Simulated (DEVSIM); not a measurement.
Structure: TiN/Ta2O5/p-Si capacitor, at 300 K.

```
layer (left to right)  material  thickness (nm)  Na (cm⁻³)
---------------------  --------  --------------  ---------
1                         Ta2O5            9.30          -
2                            Si             450     1.6e18
```

Metal gate on the left, work function 4.7 eV. Fixed charge at the semiconductor interface -1.1e10 cm⁻² (in units of +e); interface traps 3.1e10 cm⁻² eV⁻¹, uniform in energy, neutral level at 0.5 of the gap above the valence band.

The device is made up for the run: typed textbook-type constants, with dimensions and the other settings drawn at random. Values at 300 K.

| parameter | Ta2O5 | Si |
|---|---|---|
| gap (eV) | 4.4 | 1.124 |
| affinity (eV) | 3.3 | 4.05 |
| permittivity | 24 | 11.7 |
| Nc (cm⁻³) | - | 2.86e19 |
| Nv (cm⁻³) | - | 3.1e19 |

Model (solved in DEVSIM): 1D Poisson equation in equilibrium, Boltzmann statistics, complete ionisation; no quantum confinement or tunnelling. Metal contacts follow the ideal Schottky-Mott rule: no Fermi-level pinning, no interface dipoles.

The interface trap density was swept, all else fixed.

```csv
interface trap density (cm^-2 eV^-1),threshold voltage (band bending 2φF) (V),minimum of the low-frequency capacitance (μF/cm²),flat-band voltage (V)
0,0.89,0.349,-0.40
1e10,0.89,0.350,-0.40
3.1e10,0.89,0.352,-0.40
1e11,0.89,0.360,-0.40
3e11,0.90,0.381,-0.41
1e12,0.93,0.453,-0.43
2e12,0.96,0.550,-0.46
```

From the first row to the last the threshold voltage (band bending 2φF) goes from 0.89 to 0.96. From the first row to the last the minimum of the low-frequency capacitance goes from 0.349 to 0.550.
